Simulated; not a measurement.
Input and output of a self-consistent single point for LaB6 (P4mm, 7 atoms in the cell) (unnamed code).

Method of the run: PBE, PAW files (plane waves; the unnamed code).

The change in words: lattice scaled by 0.98; basis.ecutwfc: 420 eV → 1010 eV. Reference geometry:
```xyz
7
Lattice="4.1475 0.0000 0.0000 0.0000 4.1475 0.0000 0.0000 0.0000 4.1475" Properties=species:S:1:pos:R:3 pbc="T T T"
La     0.0000     0.0000     0.0500
B      3.3222     2.0738     2.0738
B      2.0738     0.8254     2.0738
B      2.0738     3.3222     2.0738
B      0.8254     2.0738     2.0738
B      2.0738     2.0738     3.3222
B      2.0738     2.0738     0.8254
```

Reference input (self-consistent single point, DFT, PBE, plane waves, PAW files): basis.ecutwfc = 420 eV; kpoints.mp_grid.grid = 8 8 8; hamiltonian.xc = pbe; hamiltonian.pseudopotentials = {kind: paw} (the program's default PAW files); scf.occupations.method = fermi_dirac; scf.occupations.width = 0.1 eV. This run's input differs from it in these lines:

Unnamed-code input:
```diff
@@ -2,5 +2,5 @@
   lattice:
-    - [4.147520, 0.000000, 0.000000]
-    - [0.000000, 4.147520, 0.000000]
-    - [0.000000, 0.000000, 4.147520]
+    - [4.064570, 0.000000, 0.000000]
+    - [0.000000, 4.064570, 0.000000]
+    - [0.000000, 0.000000, 4.064570]
   atoms:
@@ -14,3 +14,3 @@
 basis:
-  ecutwfc: 420.0 eV
+  ecutwfc: 1010.0 eV
 kpoints:
```

The program printed (abridged):

```
SCF iter   1: F=—  HF=-7192.343021 eV  |F-HF|=—  |Δ(HF+E_count)|=         —  Δρ=7.96e-2  dr2=8.45e0  ethr=3.10e-3  ⟨swp⟩=5.5  Hψ=8670  notcnv=0
all-band conjugate gradients solve this SCF's bands
preconditioner: auto → Kerker (q_TF=auto, 2.372 Å⁻¹)
SCF iter   2: F=—  HF=-7190.521416 eV  |F-HF|=—  |Δ(HF+E_count)|=    1.82e0  Δρ=4.53e-2  dr2=3.00e0  ethr=3.10e-3  ⟨swp⟩=3.5  Hψ=3885  notcnv=0  defer=66
   [... lines left out ...]
SCF iter   5: F=—  HF=-7189.566596 eV  |F-HF|=—  |Δ(HF+E_count)|=   2.16e-3  Δρ=9.56e-4  dr2=7.55e-4  ethr=3.19e-5  ⟨swp⟩=3.2  Hψ=3185  notcnv=0
SCF iter   6: F=—  HF=-7189.566685 eV  |F-HF|=—  |Δ(HF+E_count)|=   8.81e-5  Δρ=1.33e-4  dr2=1.04e-5  ethr=2.60e-6  ⟨swp⟩=2.6  Hψ=3224  notcnv=0
SCF iter   7: F=—  HF=-7189.566680 eV  |F-HF|=—  |Δ(HF+E_count)|=   4.79e-6  Δρ=3.93e-5  dr2=2.25e-6  ethr=3.59e-8  ⟨swp⟩=2.0  Hψ=2639  notcnv=0
SCF iter   8: F=-7189.566679 eV  HF=-7189.566679 eV  |F-HF|=8.86e-10  |Δ(HF+E_count)|=   3.43e-7  Δρ=5.14e-6  dr2=1.66e-8  ethr=3.45e-10  ⟨swp⟩=6.0  Hψ=9562  notcnv=0
SCF 1 converged in 8 iterations: F = -7189.566679 eV  dr2 = 1.66e-8
Free energy (F): -7189.566679 eV
Internal energy: -7189.542907 eV  (E = F + TS)
E sigma→0 (E₀):  -7189.554793 eV
Entropy (-TS):   -0.023772 eV (-3.396 meV/atom)
Fermi energy:    12.876610 eV
--- Forces (eV/Å), atoms counted from 1 ---
  atom   1  La     0.00000000     0.00000000    -0.35691668
  atom   2  B     -0.00270002     0.00000000     0.07881438
  atom   3  B      0.00000000     0.00270002     0.07881438
  atom   4  B      0.00000000    -0.00270002     0.07881438
  atom   5  B      0.00270002     0.00000000     0.07881438
  atom   6  B      0.00000000     0.00000000     0.02653539
  atom   7  B     -0.00000000     0.00000000     0.01509888
--- Stress (GPa, compression-positive) ---
       12.951121       0.000000       0.000000
        0.000000      12.951121       0.000000
        0.000000       0.000000      13.003927
  P = ⅓ Tr σ = 12.9687 GPa (129.687 kbar)
  The stress holds the Pulay correction. Without it, at fixed plane waves, as pw.x and ABINIT print it: P = 12.9670 GPa
```

The run converged in 8 iterations. Against the reference run the free energy goes up by 23.8 meV/atom, the pressure goes from 0.84 to 12.97 GPa and the largest force goes from 0.278 to 0.357 eV/Å.

The starting cell has typed, rounded lattice constants, without a prior relaxation at this level. Its lattice was rescaled by up to half a per cent. One atom was moved a little off its site on purpose. For this run, on top of that: lattice scaled by 0.98. The unnamed code's pressure includes its estimate of the finite-basis (Pulay) stress.
